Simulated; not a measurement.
# Response to strain in MoP

Consider MoP (space group P-6m2, No. 187; a = 3.2350 Å, c = 3.1816 Å). Axes: x lies along a and z along c of the hexagonal cell.

Strains are applied to the cell and any free atomic positions relax.

Level of theory: r2SCAN, spin-orbit coupling left out.

Notes on the quantities. energy relative to the base: free energy F.

| case | energy relative to the base | shortest interatomic distance |
|---|---|---|
| base | 0 meV/atom | 245.3 pm |
| isotropic strain −0.98 % | +9.4 meV/atom | 242.9 pm |
| isotropic strain +1.35 % | +16 meV/atom | 248.6 pm |
| uniaxial strain ε_zz = +2.08 % | [?] | [?] |
| tensor shear ε_yz = +3.11 % | +30 meV/atom | 238.4 pm |

**Question.** What belongs in the blanks?

**Answer.** 
- uniaxial strain ε_zz = +2.08 %, energy relative to the base: +9.6 meV/atom
- uniaxial strain ε_zz = +2.08 %, shortest interatomic distance: 247.5 pm

Without a gap, meshes like the base's 17×17×15 leave anisotropic stresses uncertain by several tenths of a GPa, and small strain energies with them. Stability against distortions was not tested. The final runs are not spin-polarised. An odd electron count without spin: MoP.
